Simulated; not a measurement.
**Response to strain in CdCu2GeSe4**

Base system: CdCu2GeSe4 (space group I-42m, No. 121).

```
CdCu2GeSe4
1.0
   -2.86511     2.86511     5.51206
    2.86511    -2.86511     5.51206
    2.86511     2.86511    -5.51206
Ge Cu Se Cd
1 2 4 1
Direct
  0.50000   0.50000   0.00000
  0.25000   0.75000   0.50000
  0.75000   0.25000   0.50000
  0.40420   0.40420   0.53438
  0.59580   0.13018   0.00000
  0.86982   0.86982   0.46562
  0.13018   0.59580   0.00000
  0.00000   0.00000   0.00000
```

Strains are applied to the cell and any free atomic positions relax.

The values are results of DFT with PBEsol, PAW potentials and a 420 eV plane-wave cutoff, no spin-orbit coupling, not measurements.

Notes on the quantities. energy relative to the base: free energy F.

```csv
isotropic strain (%),energy relative to the base (meV/atom)
-3,42.7
-2.25,23.3
-1.5,10.1
-0.75,?
0,0.0
```

Task: Fit ΔE = Aε² + Bε³ (ε in %) to the rows shown and predict the withheld row.

Result: Least squares on the printed values gives A = 4.20 and B = -0.18 meV/atom (largest residual 0.0 meV/atom); this predicts 2.4 meV/atom, and the run gives 2.4 meV/atom, in agreement.

Stability against distortions was not tested. The final runs are not spin-polarised.
